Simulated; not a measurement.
# Rock-salt ZnS (model structure)

Level of theory: LDA (plane waves, PAW).

Numerical settings: plane-wave cutoff 500 eV, 14×14×14 k mesh, Fermi–Dirac smearing 0.05 eV, scalar-relativistic PAW data made under PBE.

Cell (relaxed at this level):

Space group Fm-3m (No. 225); a = 4.9662 Å, b = 4.9662 Å, c = 4.9662 Å, α = 90.00°, β = 90.00°, γ = 90.00°

```json
[
 {"atom": "Zn", "site": "4a", "symmetry": "m-3m", "x": "0.0000", "y": "0.0000", "z": "0.0000"},
 {"atom": "S", "site": "4b", "symmetry": "m-3m", "x": "0.5000", "y": "0.5000", "z": "0.5000"}
]
```
(The calculation used a cell of 2 atoms; values per cell refer to that cell.)

```
Property          Value
--------  -------------
band gap  zero (no gap)
```

Note: the relaxation could raise the start's symmetry but not lower it, so the cell can be a saddle point.

Computed values are for the static lattice.

Cost on a shared machine: around 24 core-seconds (rough).

A model structure was made by putting elements into a prototype or built by hand; it is no filed structure, need not be a known phase, and can be a saddle point held by its symmetry.
